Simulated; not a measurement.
rock salt PbS, (001) cell, strained to PbSe (held in plane at the lattice of PbSe): strain +3.51 and +3.51 % in plane, -1.01 % along the normal after relaxing.

```
CELL_PARAMETERS angstrom
      4.39734     0.00000     0.00000
      0.00000     4.39734     0.00000
      0.00000     0.00000     5.94774
ATOMIC_POSITIONS crystal
  Pb 0.00000 0.00000 0.00000
  S  0.50000 0.50000 0.00000
  Pb 0.50000 0.50000 0.50000
  S  0.00000 0.00000 0.50000
```

Values marked by level come from PBE (plane waves to 420 eV, PAW); PBE with spin-orbit coupling (plane waves to 420 eV, PAW); HSE06 (plane waves to 420 eV, PAW); HSE06 with spin-orbit coupling (plane waves to 420 eV, PAW). Geometries and values that name no level are of the first. Values not marked SOC have no spin–orbit coupling. Its k-point mesh 7×7×5, Fermi–Dirac width 0.01 eV. HSE06 ran on meshes of its own (5×5×4, 4×4×3); its edges and gaps are taken over the mesh and over extra points off it, mostly where PBE has its edges.

All levels ran on one geometry.

```json
[
 {"level": "PBE", "mesh": "7×7×5", "gap (eV)": "0.62", "valence edge over the mean potential (eV)": "2.95", "conduction edge (eV)": "3.57"},
 {"level": "HSE06", "mesh": "5×5×4", "gap (eV)": "[?]", "valence edge over the mean potential (eV)": "[?]", "conduction edge (eV)": "[?]"},
 {"level": "PBE+SOC", "mesh": "7×7×5", "gap (eV)": "0.17", "valence edge over the mean potential (eV)": "2.92", "conduction edge (eV)": "3.09"},
 {"level": "HSE06+SOC", "mesh": "4×4×3", "gap (eV)": "[?]", "valence edge over the mean potential (eV)": "[?]", "conduction edge (eV)": "[?]"}
]
```

**Question.** Complete the blanks.

**Answer.** 
- HSE06, gap (eV): 1.11
- HSE06, valence edge over the mean potential (eV): 2.62
- HSE06, conduction edge (eV): 3.73
- HSE06+SOC, gap (eV): 0.60
- HSE06+SOC, valence edge over the mean potential (eV): 2.61
- HSE06+SOC, conduction edge (eV): 3.21
